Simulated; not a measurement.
Start of a relaxation of (SiC)5/(GaN)3 wurtzite (10-10) superlattice on GaN (SiC held in this type, which need not be the stable form):

```xyz
32
Lattice="3.2181 0.0000 0.0000 0.0000 5.2437 0.0000 0.0000 0.0000 21.3792" Properties=species:S:1:pos:R:3 pbc="T T T"
Si     0.0000     0.0000     0.0000
C      0.0000     1.9716     0.0000
Si     1.6091     2.6219     0.8679
C      1.6091     4.5935     0.8679
Si     1.6091     0.0000     2.6037
C      1.6091     1.9716     2.6037
Si     0.0000     2.6219     3.4716
C      0.0000     4.5935     3.4716
Si     0.0000     0.0000     5.2073
C      0.0000     1.9716     5.2073
Si     1.6091     2.6219     6.0752
C      1.6091     4.5935     6.0752
Si     1.6091     0.0000     7.8110
C      1.6091     1.9716     7.8110
Si     0.0000     2.6219     8.6789
C      0.0000     4.5935     8.6789
Si     0.0000     0.0000    10.4147
C      0.0000     1.9716    10.4147
Si     1.6091     2.6219    11.2826
C      1.6091     4.5935    11.2826
Ga     1.6091     0.0000    13.0794
N      1.6091     1.9716    13.0794
Ga     0.0000     2.6219    14.0084
N      0.0000     4.5935    14.0084
Ga     0.0000     0.0000    15.8664
N      0.0000     1.9716    15.8664
Ga     1.6091     2.6219    16.7954
N      1.6091     4.5935    16.7954
Ga     1.6091     0.0000    18.6533
N      1.6091     1.9716    18.6533
Ga     0.0000     2.6219    19.5823
N      0.0000     4.5935    19.5823
```

All values below come from PBE (plane waves to 420 eV, PAW). No spin–orbit coupling. Its k-point mesh 7×5×1, Fermi–Dirac width 0.01 eV.

Held fixed: cell quantities a, b, angles; free forces relaxed under 0.02 eV/Å.

Task: What does it relax into, and how much energy is released?

Result: The energy falls by 0.664 eV, and the end has space group Pmn2_1, which the start had and the run cannot lower.

```xyz
32
Lattice="3.2181 0.0000 0.0000 0.0000 5.2437 0.0000 0.0000 0.0000 21.5688" Properties=species:S:1:pos:R:3 pbc="T T T"
Si     0.0000    -0.0153    -0.0406
C      0.0000     1.8999     0.0369
Si     1.6091     2.5640     0.8519
C      1.6091     4.5323     0.7830
Si     1.6091    -0.0471     2.5907
C      1.6091     1.9163     2.6421
Si     0.0000     2.5697     3.4941
C      0.0000     4.5364     3.4501
Si     0.0000    -0.0489     5.2422
C      0.0000     1.9159     5.2825
Si     1.6091     2.5730     6.1405
C      1.6091     4.5378     6.1001
Si     1.6091    -0.0522     7.8885
C      1.6091     1.9145     7.9325
Si     0.0000     2.5748     8.7919
C      0.0000     4.5382     8.7405
Si     0.0000    -0.0578    10.5307
C      0.0000     1.9105    10.5997
Si     1.6091     2.6066    11.4233
C      1.6091     4.5218    11.3457
Ga     1.6091     0.0350    13.2072
N      1.6091     2.0678    13.1528
Ga     0.0000     2.7199    14.1267
N      0.0000     4.6919    14.1973
Ga     0.0000     0.0954    16.0336
N      0.0000     2.0709    15.9735
Ga     1.6091     2.7173    16.9179
N      1.6091     4.6928    16.9780
Ga     1.6091     0.0980    18.8247
N      1.6091     2.0701    18.7542
Ga     0.0000     2.6568    19.7442
N      0.0000     4.6897    19.7987
```
